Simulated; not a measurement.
A structure of PbI2 on PbI2 on PbI2 (PbI2 octahedral (1T); facing atoms over hollows or bridges) off equilibrium:

```
CELL_PARAMETERS angstrom
      4.55003     0.00000     0.00000
     -2.27502     3.94044     0.00000
      0.00000     0.00000    35.42000
ATOMIC_POSITIONS crystal
  I  0.66667 0.33333 0.25409
  Pb 0.00000 0.00000 0.30689
  I  0.33333 0.66667 0.35968
  I  0.66667 0.33333 0.44720
  Pb 0.33333 0.66667 0.50000
  I  0.00000 0.00000 0.55280
  I  0.66667 0.33333 0.64032
  Pb 0.00000 0.00000 0.69311
  I  0.33333 0.66667 0.74591
```

Method: PBE+D3(BJ) (plane waves to 420 eV, PAW). Scalar-relativistic, without spin–orbit coupling. Its k-point mesh 9×9×1, Fermi–Dirac width 0.01 eV. A dipole correction is on.

Q: What forces act on the atoms (eV/Å, in the order given)?

A: 
```tsv
atom	Fx	Fy	Fz
I1	0.000	0.000	-0.122
Pb2	0.000	0.000	0.020
I3	0.000	0.000	0.044
I4	0.000	0.000	-0.038
Pb5	0.000	0.000	0.003
I6	0.000	0.000	0.034
I7	0.000	0.000	-0.046
Pb8	0.000	0.000	-0.017
I9	0.000	0.000	0.121
```
